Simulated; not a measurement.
**ZrC under a change: biaxial strain −3.00 %, plane normal [001], relaxed out of plane**

Consider ZrC in the rock salt structure (space group Fm-3m, No. 225; a = 4.709 Å; relaxed with 0.1 eV smearing). Axes: x, y, z lie along the cube axes.

Modification: compressive biaxial strain of 3.00 % in the plane normal to [001], as in epitaxy on a mismatched substrate; the out-of-plane cell vector and the atoms relax.

The values are results of an electronic-structure code, PBE, PAW, cutoff 420 eV, spin-orbit coupling left out, not measurements. Γ-centred 21×21×21 mesh, Fermi–Dirac width 0.1 eV.

- Space group: I4/mmm (No. 139) (base Fm-3m (No. 225))
- Shortest interatomic distance: 2.284 Å (base 2.354 Å)
- Energy relative to the base (free energy F): +42 meV/atom
- Pressure (mean of the normal stresses, compression positive): 12.3 GPa (base 0.0 GPa)
- Band gap: zero (base zero)
- Out-of-plane strain: +1.42 %
- Ratio −ε⊥/ε∥: 0.47
- Mean in-plane stress (compression positive): +18.5 GPa

No phonon test of stability was made. The final runs are not spin-polarised.
